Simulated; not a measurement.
Input for Pb-slab alone, frozen as in the stack:

Input:
```yaml
crystal:
  lattice:
    - [3.617733969, 0.0, 0.0]
    - [-1.808866984, 3.133049521, 0.0]
    - [0.0, 0.0, 32.391]
  atoms:
    - { symbol: Pb, position: [0.666666667, 0.333333333, 0.460098021] }
    - { symbol: Pb, position: [0.333333333, 0.666666667, 0.544612037] }
    - { symbol: Pb, position: [0.0, 0.0, 0.631649208] }
    - { symbol: Pb, position: [0.666666667, 0.333333333, 0.719473839] }
  symmetry: { detect: true }
basis:
  ecutwfc: 500
  ecutrho_ratio: 4
  xc_grid: 4
kpoints:
  mp_grid: { grid: [15, 15, 1] }
hamiltonian:
  xc: r2scan
  dispersion: none
  pseudopotentials: { kind: paw }
scf:
  n_extra_bands: 16
  occupations: { method: fermi_dirac, width: 0.05 }
  convergence: { dr2_threshold: 0.000000001 }
output:
  eigenvalues: true
efield:
  axis: 3
  dipole_correction: true
```

These are r2SCAN (plane waves to 500 eV, PAW) values and carry that method's errors. Spin–orbit coupling is left out. Its k-point mesh 15×15×1, Fermi–Dirac width 0.05 eV. A dipole correction is on.

Question: What does the end of the output print (band table and long remarks left out, numbers rounded to eight decimals)?

Answer: 
```
SCF converged after 14 iterations
an eigenvalue changed by more than its tolerance at an iteration that met the thresholds in force, so the SCF went on 2 times, its first undamped step at …
Free energy (F): -47682.969655 eV
Harris-Foulkes:  -47682.969655 eV  (|F-HF|=4.37e-11)
Internal energy: -47682.955087 eV  (E = F + TS)
E sigma→0 (E₀):  -47682.962371 eV
Entropy (-TS):   -0.014569 eV (-3.642 meV/atom)
Fermi energy:    0.975352 eV
Dipole field:    D = 0.000686 V/Å  (p = 0.001392 e·Å, saw-weighted, corrected)
Work function:   Φ+ = 3.9072 eV   Φ− = 3.9294 eV
Levels:          The Fermi level and band energies are counted from a zero that moves with the ramp; work functions are not
--- Per-component energies (eV) ---
  E_band       = -732.169073
  E_kinetic    = 1149.471664
  E_local      = -63396.652855  (includes V_loc(G=0)·N_el)
  E_nonlocal   = 1401.273832
  E_hartree    = 31010.861268
  E_xc         = -829.356847
  E_vxc        = -576.897300  (∫ρ·V_xc dr)
  E_paw        = -41735.263983  (= ΣΔE_a)
  E_vpaw       = -1374.454657  (= ΣTr[D̂ρ^β])
  E_aug_tail   = 0.000076  (compensation charges beyond the density's cutoff)
  E_vtau       = 43.365452  (kinetic-family band-sum trace: ∫τ·v_τ [+ j·A + Jᵃ·Aᵃ] dr)
  E_efield     = 0.000000  (sawtooth field / dipole correction)
  E_vefield    = 0.001031  (∫n·V_field dr)
  E_ewald      = 24712.849749
  E_core_change = 3.862010  (= ΣΔE_core)
  E_smearing   = -0.014569  (= −TS)
  E_closure    = 0.000000  (closes the sum)
  Σ components = -47682.969655   (vs F -47682.969655, Δ=0.00e0)
```

Cost: very roughly 110 core-seconds.
